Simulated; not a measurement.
Given:

```
CdGeAs2
1.0
   -3.10832     3.10832     5.74486
    3.10832    -3.10832     5.74486
    2.93900     2.93900    -5.74486
Cd Ge As
2 2 4
Cartesian
 -0.08466   3.02366   2.91067
  0.00000   0.00000   0.03824
  3.02366  -0.08466   2.88760
  0.00000   0.00000   5.76003
  1.45476   1.63146  -1.46292
  1.48424   1.30754   4.28195
  4.33119   1.39957   1.40951
 -1.39220   1.53942   7.15438
```

No spin polarisation.

Method: PBE (PAW; 420 eV plane waves; without spin-orbit coupling). k-mesh 8×8×8 (Γ-centred); smearing 0.05 eV (Fermi–Dirac).

Predict the space group and pressure.

The space group is Fdd2 (No. 43) and the pressure (mean of the normal stresses, compression positive) comes out as 0.5 kbar.

The cells carry an imposed strain or load. Whether these cells are dynamically stable was not tested. The cell was made from CdGeAs$_{2}$ in the chalcopyrite structure (space group I-42d, No. 122) by this change: tensor shear ε_xy = −2.80 %.
